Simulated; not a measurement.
Formation energy of the bound charge states of Ba on the Hf site + O vacancy (Ba_Hf+V_O) in monoclinic HfO2 (start: the Hf site; O(1,3-fold) 2.05 Å away; 96-site cell, 2×2×2 shifted sampling) against the Fermi level, O-rich (Δμ(Hf) = -10.38 eV, Δμ(O) = 0.00 eV, Δμ(Ba) = -5.65 eV, bounded by BaO2 (I4/mmm); only phases computed here count, gases as isolated molecules at 0 K). All values below come from PBE, PAW (plane waves to 420 eV).

Set-up: 96-site cell; 2×2×2 shifted k-points; host gap 4.04 eV; charged states image-corrected; no spin–orbit coupling; finite-size errors of tenths of an eV; flagged in the runs: a doubtful potential alignment, a host whose relaxation on this sampling wasn't shown to rest, a strain field that reaches the edge of the cell.

```json
[
 {"E_F − E_VBM (eV)": "0.00", "q = +2": "3.14", "q = +1": "3.26", "q = 0": "3.41"},
 {"E_F − E_VBM (eV)": "0.50", "q = +2": "4.15", "q = +1": "3.77", "q = 0": "3.41"},
 {"E_F − E_VBM (eV)": "1.01", "q = +2": "5.16", "q = +1": "4.27", "q = 0": "3.41"},
 {"E_F − E_VBM (eV)": "1.51", "q = +2": "6.17", "q = +1": "4.78", "q = 0": "3.41"},
 {"E_F − E_VBM (eV)": "2.02", "q = +2": "7.18", "q = +1": "5.28", "q = 0": "3.41"},
 {"E_F − E_VBM (eV)": "2.52", "q = +2": "8.19", "q = +1": "5.79", "q = 0": "3.41"},
 {"E_F − E_VBM (eV)": "3.03", "q = +2": "9.20", "q = +1": "6.29", "q = 0": "3.41"},
 {"E_F − E_VBM (eV)": "3.53", "q = +2": "10.21", "q = +1": "6.80", "q = 0": "3.41"},
 {"E_F − E_VBM (eV)": "4.04", "q = +2": "11.21", "q = +1": "7.30", "q = 0": "3.41"}
]
```

Crossings of the lowest lines: (+2/+1) at 0.13 eV; (+1/0) at 0.15 eV.
